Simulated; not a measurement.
We look at the formation energy of K(BH4)2 (Fm-3m) from the elements. Reaction: 2 B (R-3m) + K (bcc) + 4 H2 (gas) → K(BH4)2 (Fm-3m). The sign is products less reactants. The value is per atom of the solid.

K(BH4)2 (Fm-3m), 11 atoms in the cell; this is a hypothetical structure built by hand, k-point mesh 10×10×10 on the run's own vectors. K⁺ balances only one BH4⁻, so the cell is an electron short of a closed shell and has an odd number of electrons. Magnetic and less symmetric states aren't compared here; one of them could lie lower and change a sign near zero.
```
CELL_PARAMETERS angstrom
      0.00000     3.74164     3.74164
      3.74164     0.00000     3.74164
      3.74164     3.74164     0.00000
ATOMIC_POSITIONS crystal
  K  0.00000 0.00000 0.00000
  B  0.25000 0.25000 0.25000
  B  0.75000 0.75000 0.75000
  H  0.34592 0.34592 0.34592
  H  0.96224 0.34592 0.34592
  H  0.34592 0.34592 0.96224
  H  0.34592 0.96224 0.34592
  H  0.03776 0.65408 0.65408
  H  0.65408 0.65408 0.65408
  H  0.65408 0.65408 0.03776
  H  0.65408 0.03776 0.65408
```

B (R-3m), 12 atoms in the cell, k-point mesh 8×8×8 on the run's own vectors. Conventional cell: a = b = 4.8986 Å, c = 12.5463 Å, α = β = 90.00°, γ = 120.00°.

K (bcc, Im-3m), 1 atom in the cell, k-point mesh 16×16×16 on the run's own vectors. Conventional cell: a = 5.2793 Å, b = 5.2793 Å, c = 5.2793 Å, α = 90.00°, β = 90.00°, γ = 90.00°.

An isolated H2 molecule (singlet) in a box of 11 × 11 × 13 Å.

Computed with an electronic-structure code (plane waves, PAW), the program's default PAW set, cutoff 420 eV, 500 eV for r2SCAN. The structures are at rest with PBE; other levels are single points on them, but for the rows marked own geometry. Neutral cells; Fermi-Dirac smearing of at most 0.10 eV in the solids, energies taken to zero width. The lattices are those relaxed with PBE, so at other levels the solids can be strained, which adds to the spread. A dispersion term (D3(BJ), or D4 for r2SCAN) was computed beside these levels and is taken off wherever the name lacks it. The PAW files were made for PBE and serve at the other functionals too. Space groups of crystals are read within 0.01 Å. Nuclei at rest; no vibrational terms. Cells are local rest points, mostly with their start's symmetry.

Levels: PBE, LDA, PBEsol, RPBE, r2SCAN, r2SCAN (own geometry).

Problem. At which levels does the right-hand side lie lower?

Solution. uphill: PBE (0.03), RPBE (0.07); downhill: LDA (-0.06); too close to call: PBEsol (0.01), r2SCAN (0.01), r2SCAN (own geometry) (0.01) (values in eV/atom; within 0.02 eV/atom of zero counts as too close to call). The levels shown span 0.13 eV/atom, from LDA (-0.06) to RPBE (0.07). They disagree on the sign.

The program is a code for electronic structure.
